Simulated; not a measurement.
Input and output of a self-consistent single point for SrSiGe (P-6m2, 3 atoms in the cell) (unnamed code).

Computed with PBEsol, default PAW files made with PBE (plane waves; the unnamed code).

```
SrSiGe
1.0
    4.27399     0.00000     0.00000
   -2.13700     3.70139     0.00000
    0.00000     0.00000     4.46856
Sr Si Ge
1 1 1
Direct
  0.66667   0.33333   0.00000
  0.33333   0.66667   0.50000
  0.00000   0.00000   0.50000
```

Reference input (self-consistent single point, DFT, PBEsol, plane waves, default PAW files made with PBE): kpoints.mp_grid.grid = 7 7 6; hamiltonian.xc = pbesol; hamiltonian.pseudopotentials = {kind: paw} (the program's default PAW files); scf.occupations.method = cold; scf.occupations.width = 0.272 eV. This run's input differs from it in these lines:

Unnamed-code input:
```diff
@@ -16,3 +16,3 @@
 scf:
-  occupations: { method: cold, width: 0.272 eV }
+  occupations: { method: methfessel_paxton, width: 0.05 eV }
 output:
```

Output, abridged:

```
SCF iter   1: F=—  HF=-8368.433614 eV  |F-HF|=—  |Δ(HF+E_count)|=         —  Δρ=3.42e-3  dr2=3.02e-2  ethr=1.77e-3  ⟨swp⟩=6.9  Hψ=3386  notcnv=0
all-band conjugate gradients solve this SCF's bands
preconditioner: auto → Kerker (q_TF=auto, 2.338 Å⁻¹)
SCF iter   2: F=—  HF=-8368.428469 eV  |F-HF|=—  |Δ(HF+E_count)|=   5.14e-3  S|Δr|=    0.00e0  Δρ=2.37e-3  dr2=1.62e-2  ethr=1.08e-4  ⟨swp⟩=1.4  Hψ=867  notcnv=0
   [... lines left out ...]
SCF iter   5: F=—  HF=-8368.423639 eV  |F-HF|=—  |Δ(HF+E_count)|=   2.25e-5  S|Δr|=    0.00e0  Δρ=1.31e-4  dr2=1.98e-5  ethr=2.51e-7  ⟨swp⟩=2.0  Hψ=988  notcnv=0
SCF iter   6: F=—  HF=-8368.423629 eV  |F-HF|=—  |Δ(HF+E_count)|=   1.03e-5  S|Δr|=    0.00e0  Δρ=3.35e-5  dr2=8.27e-7  ethr=7.05e-8  ⟨swp⟩=2.0  Hψ=993  notcnv=0
SCF iter   7: F=-8368.423629 eV  HF=-8368.423629 eV  |F-HF|=1.01e-8  |Δ(HF+E_count)|=   2.24e-9  S|Δr|=    0.00e0  Δρ=7.62e-6  dr2=3.84e-8  ethr=3.57e-10  ⟨swp⟩=4.2  Hψ=2851  notcnv=0
SCF 1 converged in 7 iterations: F = -8368.423629 eV  dr2 = 3.84e-8
Stability not checked (fill_not_monotonic)
Free energy (F): -8368.423629 eV
Internal energy: -8368.421893 eV  (E = F + TS)
E sigma→0 (E₀):  -8368.423195 eV
Entropy (-TS):   -0.001736 eV (-0.579 meV/atom)
Fermi energy:    8.912848 eV
--- Forces (eV/Å), atoms counted from 1 ---
  atom   1  Sr     0.00000000     0.00000000     0.00000000
   [... zero for the other atoms too ...]
--- Stress (GPa, compression-positive) ---
       -0.496965       0.000000       0.000000
        0.000000      -0.496965       0.000000
        0.000000       0.000000       0.051464
  P = ⅓ Tr σ = -0.3142 GPa (-3.142 kbar)
  The stress holds the Pulay correction. Without it, at fixed plane waves, as pw.x and ABINIT print it: P = -0.3318 GPa
```

The run converged in 7 iterations. Against the reference run the free energy stays essentially unchanged (within 1 meV/atom) and the pressure goes from -0.16 to -0.31 GPa. Both runs use the same 7 × 7 × 6 k-mesh, whose convergence was not tested. A metal needs a denser mesh at a narrower smearing, so part or all of this pressure change may be mesh error.

The starting cell comes from a database of computed structures (which also holds hypothetical and non-ambient phases and stackings), without a prior relaxation at this level. Its lattice was rescaled by a random factor within 2.5 % of one. The unnamed code's pressure includes its estimate of the finite-basis (Pulay) stress.
